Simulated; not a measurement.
Start of a relaxation of In-slab on MoSe2 (a run towards one local minimum of the spacing) (MoSe2 trigonal-prismatic (1H); the planes next to the gap being Se below and In above; layers strained to one cell):

```yaml
crystal:
  lattice:
    - [5.68508, 0.00000, 0.00000]
    - [-2.84254, 4.92342, 0.00000]
    - [0.00000, 0.00000, 32.38100]
  atoms:
    - { symbol: Se, position: [0.33333, 0.00000, 0.27794] }
    - { symbol: Se, position: [0.66667, 0.66667, 0.27794] }
    - { symbol: Se, position: [0.00000, 0.33333, 0.27794] }
    - { symbol: Mo, position: [0.33333, 0.33333, 0.32951] }
    - { symbol: Mo, position: [0.66667, 0.00000, 0.32951] }
    - { symbol: Mo, position: [0.00000, 0.66667, 0.32951] }
    - { symbol: Se, position: [0.33333, 0.00000, 0.38109] }
    - { symbol: Se, position: [0.66667, 0.66667, 0.38109] }
    - { symbol: Se, position: [0.00000, 0.33333, 0.38109] }
    - { symbol: In, position: [0.33333, 0.33333, 0.47065] }
    - { symbol: In, position: [0.66667, 0.00000, 0.47065] }
    - { symbol: In, position: [0.00000, 0.66667, 0.47065] }
    - { symbol: In, position: [0.00000, 0.00000, 0.55445] }
    - { symbol: In, position: [0.33333, 0.66667, 0.55445] }
    - { symbol: In, position: [0.66667, 0.33333, 0.55445] }
    - { symbol: In, position: [0.00000, 0.33333, 0.63825] }
    - { symbol: In, position: [0.33333, 0.00000, 0.63825] }
    - { symbol: In, position: [0.66667, 0.66667, 0.63825] }
    - { symbol: In, position: [0.33333, 0.33333, 0.72205] }
    - { symbol: In, position: [0.66667, 0.00000, 0.72205] }
    - { symbol: In, position: [0.00000, 0.66667, 0.72205] }
```

These are PBE+D3(BJ) (plane waves to 420 eV, PAW) values and carry that method's errors. No spin–orbit coupling; the runs are not spin-polarised. Its k-point mesh 9×9×1, Fermi–Dirac width 0.05 eV. A dipole correction is on.

Held fixed: the whole cell; x and y of atoms 16, 17, 18, 19, 20, 21 are held; free forces relaxed under 0.012 eV/Å.

Problem. What does it relax into, and how much energy is released?

Solution. The energy falls by 0.028 eV, and the end has space group P3m1, which the start had and the run cannot lower; the largest move of an atom within the cell is 0.083 Å (Se2).

```yaml
crystal:
  lattice:
    - [5.68508, 0.00000, 0.00000]
    - [-2.84254, 4.92342, 0.00000]
    - [0.00000, 0.00000, 32.38100]
  atoms:
    - { symbol: Se, position: [0.33333, 0.00000, 0.27537] }
    - { symbol: Se, position: [0.66667, 0.66667, 0.27537] }
    - { symbol: Se, position: [0.00000, 0.33333, 0.27537] }
    - { symbol: Mo, position: [0.33333, 0.33333, 0.32706] }
    - { symbol: Mo, position: [0.66667, 0.00000, 0.32706] }
    - { symbol: Mo, position: [0.00000, 0.66667, 0.32706] }
    - { symbol: Se, position: [0.33333, 0.00000, 0.37900] }
    - { symbol: Se, position: [0.66667, 0.66667, 0.37900] }
    - { symbol: Se, position: [0.00000, 0.33333, 0.37900] }
    - { symbol: In, position: [0.33333, 0.33333, 0.47249] }
    - { symbol: In, position: [0.66667, 0.00000, 0.47249] }
    - { symbol: In, position: [0.00000, 0.66667, 0.47249] }
    - { symbol: In, position: [0.00000, 0.00000, 0.55686] }
    - { symbol: In, position: [0.33333, 0.66667, 0.55686] }
    - { symbol: In, position: [0.66667, 0.33333, 0.55686] }
    - { symbol: In, position: [0.00000, 0.33333, 0.63959] }
    - { symbol: In, position: [0.33333, 0.00000, 0.63959] }
    - { symbol: In, position: [0.66667, 0.66667, 0.63959] }
    - { symbol: In, position: [0.33333, 0.33333, 0.72356] }
    - { symbol: In, position: [0.66667, 0.00000, 0.72356] }
    - { symbol: In, position: [0.00000, 0.66667, 0.72356] }
```
